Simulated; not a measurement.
# BN, response to strain

The parent structure is BN in the h-BN type structure (space group P6_3/mmc, No. 194; a = 2.506 Å, c = 6.615 Å; layered, stacked along the Cartesian z axis). Axes: x lies along a and z along c of the hexagonal cell.

Strains are applied to the cell and any free atomic positions relax; under stress the whole cell relaxes.

Method: Kohn–Sham DFT with the PBE-D3(BJ) functional, run with PAW and 420 eV plane waves, without spin-orbit coupling.

Notes on the quantities. energy relative to the base: free energy F; pressure: mean of the normal stresses, compression positive.

| change | gap character | energy relative to the base | smallest direct gap | volume per atom | pressure |
|---|---|---|---|---|---|
| base | – | 0 meV/atom | 4.64 eV | 9.00 Å³ | 0.0 kbar |
| uniaxial strain ε_xx = −0.88 % | indirect, k = (0.400, 0.267, 0) in the run's primitive reciprocal basis → Y | +1.9 meV/atom | 4.67 eV | 8.92 Å³ | 32.3 kbar |
| uniaxial strain ε_yy = −0.84 % | indirect, k = (0.267, 1/3, 0) in the run's primitive reciprocal basis → S | +1.8 meV/atom | 4.67 eV | 8.92 Å³ | 30.8 kbar |
| uniaxial stress, 8 GPa compression along x | indirect, k = (0.400, 0.267, 0) in the run's primitive reciprocal basis → Y | +2.1 meV/atom | 4.67 eV | 8.93 Å³ | – |
| tensor shear ε_yz = +1.84 % | indirect, D → Y₂ | +0.2 meV/atom | 4.47 eV | 8.99 Å³ | -0.6 kbar |

Beyond what the load breaks, stability against distortions was not tested. Labels are those of the standard path for the cell's own space group.
